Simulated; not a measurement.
Base system: BP in the zinc blende structure (space group F-43m, No. 216; a = 4.520 Å).

The other end (x = 1) is BAs in the zinc blende structure (space group F-43m, No. 216): 13.55 Å³/atom, gap 1.08 eV.

Method: PBEsol (PAW, without spin-orbit coupling).

As replaces a fraction x of P; each row is one arrangement (x, atoms in the cell, starting space group or random), fully relaxed.

One change was made to it. Results:

```tsv
quantity	base	after
band gap	1.11 eV	0.97 eV
mixing energy	–	+19 meV/atom
valence-band top at Γ (three highest levels, from the VBM)	0.00, 0.00, 0.00 eV	0.00, 0.00, -0.15 eV
gap character (in this cell's own zone, which can be folded)	–	indirect, Γ → k = (0.167, -0.417, -0.417) in the run's primitive reciprocal basis
```

Q: Which change produced these results?
A) x(As) = 0.5, 4 atoms, R3m
B) x(As) = 0.5, 8 atoms, Pmn2_1
C) x(As) = 0.25, 8 atoms, Pmm2

A: A, x(As) = 0.5, 4 atoms, R3m. For comparison, the mixing energy in the other runs: x(As) = 0.5, 8 atoms, Pmn2_1 gives +9 meV/atom; x(As) = 0.25, 8 atoms, Pmm2 gives +8 meV/atom.

Each cell is one ordered arrangement of few atoms, which overstates ordering effects compared with a random alloy. No phonon test of stability was made. Labels are those of the standard path for the cell's own space group.
